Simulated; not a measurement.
```xyz
28
Lattice="-0.0123 -4.1890 -4.1914 -0.0123 -4.1890 4.1914 -8.3780 -0.0246 0.0000" Properties=species:S:1:pos:R:3 pbc="T T T"
Zn    -6.2896    -2.1130     2.1011
Zn    -2.1006    -2.1007    -2.0890
Zn     0.0215    -4.1893    -0.0058
Zn    -4.2228    -0.0120    -0.0058
Ga    -3.1722    -5.2310    -1.0582
Al    -7.3171    -1.0835    -1.0391
Ga    -1.0341    -1.0614     1.0342
Ga    -5.2660    -5.2410     1.0612
Ga    -1.0414    -3.1594     3.1332
Al    -5.2622    -3.1424    -1.0391
Ga    -3.1671    -3.1400     1.0342
Ga    -7.3255    -3.1740    -3.1302
O     -1.1445    -5.3353    -1.1472
O     -5.3829    -1.1990    -1.1134
O     -5.1699    -3.2355     0.8988
O     -0.9513    -3.2453    -3.2425
O     -7.1963    -3.0270    -1.1134
O     -3.0691    -3.0551     3.0442
O     -7.4093    -0.9905     0.8988
O     -3.2623    -5.1451     0.9489
O     -1.1552    -3.0579     1.1345
O     -5.3298    -3.0659    -2.9810
O     -5.1915    -5.0907    -0.9593
O     -0.8825    -0.9800    -0.9712
O     -7.2617    -5.3491     1.2104
O     -3.0461    -1.1434     1.1345
O     -7.4001    -3.3243     3.2321
O     -3.3188    -3.2214    -0.9712
```

Methods: PBE (plane waves to 420 eV, PAW); HSE06 (plane waves to 420 eV, PAW). Geometries and values that name no level are of the first. Spin–orbit coupling is left out; PBE gaps are too small against experiment. Its k-point mesh 4×4×3, Fermi–Dirac width 0.01 eV. HSE06 ran on meshes of its own (3×3×2); its edges and gaps are taken over the mesh and over extra points off it, mostly where PBE has its edges.

Q: Give the composition and order of this alloy cell, and its volume, bond lengths and gap.

A: A 28-atom cell of Zn(Ga,Al)2O4 started in the spinel structure, site fractions Ga 0.750, Al 0.250, short-range order -0.11 in the first shell of the mixed sites (0 is random, a negative value favours unlike neighbours), space group C2 at the end.
- volume per atom = 10.51 Å³
- Ga–O bonds = 2.015 Å on average, from 2.003 to 2.032 (36)
- O–Zn bonds = 1.993 Å on average, from 1.990 to 1.997 (16)
- Al–O bonds = 1.945 Å on average, from 1.939 to 1.951 (12)
- PBE gap over the mesh and listed points off it = 2.62 eV
- HSE06 gap (3×3×2 mesh) = 4.36 eV
